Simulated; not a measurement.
The starting structures come from a database of crystals and need not be the phases stable at ambient conditions.

By PBEsol, the system below comes out a metal.

The ballistic (Sharvin) conductance counts the channels at the Fermi level: G/A = (e²/h) × channels of both spins per area.

Input:

```
CELL_PARAMETERS angstrom
      2.84345     0.00000     0.00000
      0.00000    12.42113     0.00000
      1.42172     0.00000     2.46250
ATOMIC_POSITIONS crystal
  Cr 0.33333 0.91445 0.33333
  Cr 0.66667 0.08555 0.66667
  Cr 0.66667 0.41445 0.66667
  Cr 0.33333 0.58555 0.33333
  Ga 0.33333 0.25000 0.33333
  Ga 0.66667 0.75000 0.66667
  C  0.00000 0.50000 0.00000
  C  0.00000 0.00000 0.00000
```

Space group of this cell: P6_3/mmc. The cell is taken as given; by PBEsol its mean pressure is -3.3 GPa.

The current flows along the normal of the first two printed cell vectors, the (100) plane of the conventional cell. The run is non-magnetic (no spin polarisation, so magnetic order on Cr was not tried) and without spin-orbit coupling; the value is a mean over 0.1 eV about the Fermi level.

**Question.** Predict the ballistic conductance per area from PBEsol.

**Answer.** 0.90 × 10¹⁵ S/m² for both spins.
